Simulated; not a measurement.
**A computed series for MgS: response to strain**

The parent structure is MgS in the rock salt structure (space group Fm-3m, No. 225; a = 5.203 Å). Axes: x, y, z lie along the cube axes.

Strains are applied to the cell and any free atomic positions relax; under biaxial strain the out-of-plane vector relaxes too.

Level of theory: r2SCAN, PAW, 500 eV (no spin-orbit coupling).

Notes on the quantities. energy relative to the base: free energy F.

| change | volume per atom | band gap | energy relative to the base | smallest direct gap |
|---|---|---|---|---|
| base | 17.61 Å³ | 3.46 eV | 0 meV/atom | 4.64 eV |
| biaxial strain −2.50 %, plane normal [111], relaxed out of plane | ? | 3.38 eV | +13 meV/atom | 4.79 eV |
| biaxial strain −2.08 %, plane normal [111], relaxed out of plane | 17.06 Å³ | 3.40 eV | +9.0 meV/atom | 4.77 eV |
| biaxial strain −1.67 %, plane normal [111], relaxed out of plane | 17.17 Å³ | 3.42 eV | +5.7 meV/atom | 4.75 eV |
| biaxial strain −1.25 %, plane normal [111], relaxed out of plane | 17.28 Å³ | 3.43 eV | +3.2 meV/atom | 4.73 eV |
| biaxial strain −0.83 %, plane normal [111], relaxed out of plane | 17.39 Å³ | 3.45 eV | ? | ? |
| biaxial strain −0.42 %, plane normal [111], relaxed out of plane | 17.50 Å³ | 3.46 eV | +0.4 meV/atom | 4.67 eV |

Question: What belongs in the blanks?

Answer: 
- biaxial strain −2.50 %, plane normal [111], relaxed out of plane, volume per atom: 16.95 Å³
- biaxial strain −0.83 %, plane normal [111], relaxed out of plane, energy relative to the base: +1.4 meV/atom
- biaxial strain −0.83 %, plane normal [111], relaxed out of plane, smallest direct gap: 4.70 eV

Whether these cells are dynamically stable was not tested.
